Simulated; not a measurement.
Consider KI in the rock salt structure (space group Fm-3m, No. 225; a = 7.0056 Å). Axes: x, y, z lie along the cube axes.

The values are results of PBEsol/PAW, spin-orbit coupling left out, not measurements.

Strains are applied to the cell and any free atomic positions relax; under biaxial strain the out-of-plane vector relaxes too.

One change was made to it. Results:

The band gap drops by 0.02 eV to 3.85 eV; the electron mass becomes 0.30 mₑ out of plane, 0.32 mₑ in plane (at Γ) (base: 0.32 mₑ (at Γ)); the energy goes up by 2.7 meV/atom.

### Question
Which change produced these results?
A. biaxial strain +0.83 %, plane normal [111], relaxed out of plane
B. biaxial strain −2.50 %, plane normal [111], relaxed out of plane
C. biaxial strain −1.25 %, plane normal [111], relaxed out of plane
D. biaxial strain −0.42 %, plane normal [111], relaxed out of plane

### Answer
B, biaxial strain −2.50 %, plane normal [111], relaxed out of plane. For comparison, the electron mass in the other runs: biaxial strain +0.83 %, plane normal [111], relaxed out of plane gives 0.32 mₑ (at Γ); biaxial strain −0.42 %, plane normal [111], relaxed out of plane gives 0.32 mₑ (at Γ); biaxial strain −1.25 %, plane normal [111], relaxed out of plane gives 0.32 mₑ (at Γ).

Spin-orbit coupling, missing from the scalar runs, can matter with I. Masses are band curvatures over ±0.01 Å⁻¹ around the edge. No phonon test of stability was made.
